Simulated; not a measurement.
# Ag: response to strain

Take Ag in the fcc (Cu type) structure (space group Fm-3m, No. 225; relaxed with 0.1 eV smearing) as the base.

```
CELL_PARAMETERS angstrom
      0.00000     2.07447     2.07447
      2.07447     0.00000     2.07447
      2.07447     2.07447     0.00000
ATOMIC_POSITIONS crystal
  Ag 0.00000 0.00000 0.00000
```

Cartesian axes are those of the cell as printed.

Strains are applied to the cell and any free atomic positions relax; under biaxial strain the out-of-plane vector relaxes too.

The values are results of PBE, no SOC, earlier PAW set, not measurements.

Notes on the quantities. pressure: mean of the normal stresses, compression positive; energy relative to the base: free energy F.

| variant | pressure | energy relative to the base | space group | volume per atom |
|---|---|---|---|---|
| base | 0.0 GPa | 0 meV/atom | Fm-3m (No. 225) | 17.85 Å³ |
| biaxial strain −2.40 %, plane normal [001], relaxed out of plane | 1.5 GPa | +5.4 meV/atom | I4/mmm (No. 139) | 17.60 Å³ |
| biaxial strain −1.80 %, plane normal [001], relaxed out of plane | 1.0 GPa | +2.9 meV/atom | I4/mmm (No. 139) | 17.67 Å³ |
| isotropic strain −0.58 % | 1.7 GPa | +1.6 meV/atom | Fm-3m (No. 225) | 17.55 Å³ |
| isotropic strain +0.23 % | -0.6 GPa | +0.2 meV/atom | Fm-3m (No. 225) | 17.98 Å³ |
| isotropic strain +2.32 % | -5.1 GPa | +22 meV/atom | Fm-3m (No. 225) | 19.13 Å³ |
| isotropic strain +2.64 % | -5.7 GPa | +28 meV/atom | Fm-3m (No. 225) | 19.31 Å³ |
| uniaxial strain ε_xx = −0.81 % | 0.8 GPa | +0.4 meV/atom | I4/mmm (No. 139) | 17.71 Å³ |
| uniaxial strain ε_zz = −5.89 % | 6.7 GPa | +24 meV/atom | I4/mmm (No. 139) | 16.80 Å³ |
| tensor shear ε_yz = +2.87 % | 0.3 GPa | +7.4 meV/atom | Immm (No. 71) | 17.84 Å³ |

Stability against distortions was not tested.
